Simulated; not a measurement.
A run: PtS2 with a change (uniaxial strain ε_zz = +2.50 %); PBEsol-D3(BJ) (PAW; 420 eV plane waves; no spin-orbit coupling).

Input:

Input:
```yaml
crystal:
  lattice:
    - [3.5595273452, 0, 0]
    - [-1.7797636726, 3.0826411064, 0]
    - [0, 0, 4.4920290465]
  atoms:
    - { symbol: Pt, position: [0, 0, 0] }
    - { symbol: S, position: [0.3333333333, 0.6666666667, 0.2713592687] }
    - { symbol: S, position: [0.6666666667, 0.3333333333, 0.7286407313] }
basis: { ecutwfc: 420, ecutrho_ratio: 4, xc_grid: 2, fft_grid_basis: typed }
kpoints: { mp_grid: { grid: [19, 19, 13] } }
hamiltonian:
  xc: pbesol
  dispersion: d3bj
  pseudopotentials: { kind: paw }
scf: { occupations: { method: fermi_dirac, width: 0.1 }, convergence: { dr2_threshold: 0.0000000003 } }
relax: { f_tol: 0.005, max_steps: 50 }
output: { forces: true, stress: true }
checkpoint: { write: state.ck, write_every: 1000 }
```

Output (explanatory and most iteration lines left out):

```
Relaxation: its limit of steps is 50 (relax.max_steps)
Pseudopotential: Pt, paw, valence charge 18
Pseudopotential: S, paw, valence charge 6
Crystal: 3 atoms, lattice volume = 49.290 Å³
Basis set: ecut = 420 eV, 945 PW (Γ), exchange–correlation on 48×48×64 points (8 copies of the dense FFT grid, shifted against one another)
Bands: 19, of which v1, the nominal top of the filled ones, is band 15 counted from 1 (14 counted from 0)
Symmetry: 12 space group operations
Space group: P-3m1 (ITA 164), of the structure as read, at distance tolerance 3.7e-5 Å
k-points: 460 of 4693
Functional: x = pbesol(κ = 0.804, μ = 0.12345679012345678), c = pbesol(β = 0.046)
SCF iter   1: F=—  HF=-14156.074306 eV  |F-HF|=—  |Δ(HF+E_count)|=         —  Δρ=4.72e-3  dr2=1.21e-2  ethr=1.77e-3  ⟨swp⟩=5.1  Hψ=42245  notcnv=0
SCF iter   2: F=—  HF=-14156.072720 eV  |F-HF|=—  |Δ(HF+E_count)|=   1.59e-3  Δρ=2.73e-3  dr2=3.98e-3  ethr=4.05e-5  ⟨swp⟩=1.7  Hψ=13142  notcnv=0
SCF 1 converged in 9 iterations: F = -14156.071785 eV  dr2 = 2.63e-11
relax step   1: F+E_penalty+E_count = -14156.07178520 eV  Δ(F+E_penalty+E_count) = +0.000e0 eV  max|allowed force component| = 3.047e-1 eV/Å  Δτ_max = 0.0000 Å  (9 SCF iters, accepted)
Crystal: 3 atoms, lattice volume = 49.290 Å³
SCF iter   1: F=—  HF=-14156.079595 eV  |F-HF|=—  |Δ(HF+E_count)|=         —  Δρ=2.75e-3  dr2=3.94e-3  ethr=1.29e-5  ⟨swp⟩=2.0  Hψ=33618  notcnv=0
SCF iter   2: F=—  HF=-14156.078852 eV  |F-HF|=—  |Δ(HF+E_count)|=   7.43e-4  Δρ=1.26e-3  dr2=5.07e-4  ethr=1.29e-5  ⟨swp⟩=2.2  Hψ=11749  notcnv=0
SCF 2 converged in 8 iterations: F = -14156.078674 eV  dr2 = 7.96e-11
relax step   2: F+E_penalty+E_count = -14156.07867360 eV  Δ(F+E_penalty+E_count) = -6.888e-3 eV  max|allowed force component| = 3.182e-2 eV/Å  Δτ_max = 0.0251 Å  (8 SCF iters, accepted)
Crystal: 3 atoms, lattice volume = 49.290 Å³
SCF iter   1: F=—  HF=-14156.078789 eV  |F-HF|=—  |Δ(HF+E_count)|=         —  Δρ=2.61e-4  dr2=3.51e-5  ethr=1.17e-6  ⟨swp⟩=2.2  Hψ=20489  notcnv=0
SCF iter   2: F=—  HF=-14156.078748 eV  |F-HF|=—  |Δ(HF+E_count)|=   4.04e-5  Δρ=1.20e-4  dr2=4.53e-6  ethr=1.17e-7  ⟨swp⟩=1.0  Hψ=12420  notcnv=0
SCF 3 converged in 7 iterations: F = -14156.078748 eV  dr2 = 2.23e-11
relax step   3: F+E_penalty+E_count = -14156.07874790 eV  Δ(F+E_penalty+E_count) = -7.430e-5 eV  max|allowed force component| = 4.748e-4 eV/Å  Δτ_max = 0.0024 Å  (7 SCF iters, accepted)
SCF converged after 7 iterations
Free energy (F): -14156.078748 eV
Internal energy: -14156.067714 eV  (E = F + TS)
E sigma→0 (E₀):  -14156.073231 eV
Entropy (-TS):   -0.011034 eV (-3.678 meV/atom)
Fermi energy:    13.209771 eV
  E_disp       = -1.212823  (pairwise vdW)
--- Forces (eV/Å), atoms counted from 1 ---
  atom   1  Pt     0.00000000     0.00000000     0.00000000
  atom   2  S      0.00000000    -0.00000000    -0.00047483
  atom   3  S     -0.00000000     0.00000000     0.00047483
--- Stress (GPa, compression-positive) ---
       -1.038829      -0.000000       0.000000
        0.000000      -1.038829      -0.000000
        0.000000      -0.000000      -1.751010
  P = ⅓ Tr σ = -1.2762 GPa (-12.762 kbar)
--- Relaxed structure (3 steps of the walk, 3 accepted, 0 SCFs on fresh bases) ---
  atoms:
    - { symbol: Pt, position: [-5.546799936630207e-36, 6.941846574304417e-36, 5.149042026871815e-19] }
    - { symbol: S, position: [0.33333333333333326, 0.6666666666666665, 0.2663056310272181] }
    - { symbol: S, position: [0.6666666666666666, 0.33333333333333326, 0.7336943689727818] }
```

Spin-orbit coupling, missing from the scalar runs, can matter with Pt. Whether these cells are dynamically stable was not tested. The final runs are not spin-polarised. The cell was made from PtS$_{2}$ in the CdI2 type structure (space group P-3m1, No. 164; layered) by this change: uniaxial strain ε_zz = +2.50 %. The strain is counted from the cell relaxed at this level, with c = 4.38 Å. PBEsol-D3(BJ) pulls the layers much too close together here: real PtS$_{2}$ has a far longer c axis and is a semiconductor, while this cell, even stretched, is a metal with c = 4.49 Å.
